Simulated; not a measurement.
The parent structure is MoSe2 in the 2H-MoS2 type structure (space group P6_3/mmc, No. 194; a = 3.2277 Å, c = 12.3457 Å; layered, stacked along the Cartesian z axis).

It is then changed as follows: every Se is replaced by S, then cell and atoms are relaxed.

Levels (PAW, earlier PAW set): PBEsol-D3(BJ) (420 eV, spin-orbit coupling left out); r2SCAN (500 eV, without spin-orbit coupling).

The geometry is relaxed with PBEsol-D3(BJ).

PBEsol-D3(BJ) width of the top valence band: 1.88 eV
PBEsol-D3(BJ) lowest conduction level above the VBM at special points: K 1.04 eV; H 1.05 eV; M 1.60 eV; L 1.63 eV
PBEsol-D3(BJ) smallest direct gap: 1.79 eV

With r2SCAN at the same geometry, the width of the top valence band rises by 0.05 eV to 1.93 eV; the lowest conduction level above the VBM at special points changes from K 1.04 eV; H 1.05 eV; M 1.60 eV; L 1.63 eV to K 1.13 eV; H 1.13 eV; M 1.71 eV; L 1.74 eV; the smallest direct gap goes up by 0.121 eV (1.79 eV → 1.92 eV).

Single points use the geometry relaxed with PBEsol-D3(BJ). Stability against distortions was not tested.
